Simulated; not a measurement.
```xyz
14
Lattice="17.5000 0.0000 0.0000 0.0000 17.0000 0.0000 0.0000 0.0000 4.0726" Properties=species:S:1:pos:R:3 pbc="T T T"
Si     6.8201     7.8594     0.0000
Si     6.8201     9.1406     2.0363
Si     8.7500     6.5069     0.0000
Si     8.7500    10.4931     2.0363
Si    10.6799     7.8594     0.0000
Si    10.6799     9.1406     2.0363
H      5.6075     6.9706     0.0000
H      5.6075    10.0294     2.0363
H      8.7500     5.5992     2.8957
H      8.7500     5.5992     1.1769
H      8.7500    11.4008     0.8594
H      8.7500    11.4008     3.2132
H     11.8925     6.9706     0.0000
H     11.8925    10.0294     2.0363
```

Computed with PBE (plane waves to 420 eV, PAW). Mesh 1×1×8. No spin polarisation. Periodic along z alone, with about 11 Å of vacuum beside it. An idealised model, cut from the bulk lattice. Only distortions within the start's symmetry and period were free.

Question: Tabulate the two highest filled and two lowest empty levels along the axis, from the valence top.

Answer: 
```
k (2π/c)  v2 (eV)  v1 (eV)  c1 (eV)  c2 (eV)
--------  -------  -------  -------  -------
0.000       -0.24     0.00     2.61     2.98
0.042       -0.32    -0.08     2.73     3.11
0.083       -0.54    -0.30     3.06     3.44
0.125       -0.59    -0.54     3.51     3.92
0.167       -0.67    -0.51     4.04     4.23
0.208       -0.70    -0.50     4.23     4.44
0.250       -0.73    -0.53     4.14     4.32
0.292       -0.76    -0.57     4.01     4.17
0.333       -0.78    -0.64     3.89     3.97
0.375       -0.80    -0.73     3.79     3.82
0.417       -0.83    -0.83     3.72     3.72
0.458       -0.87    -0.85     3.66     3.67
0.500       -0.87    -0.87     3.65     3.65
```
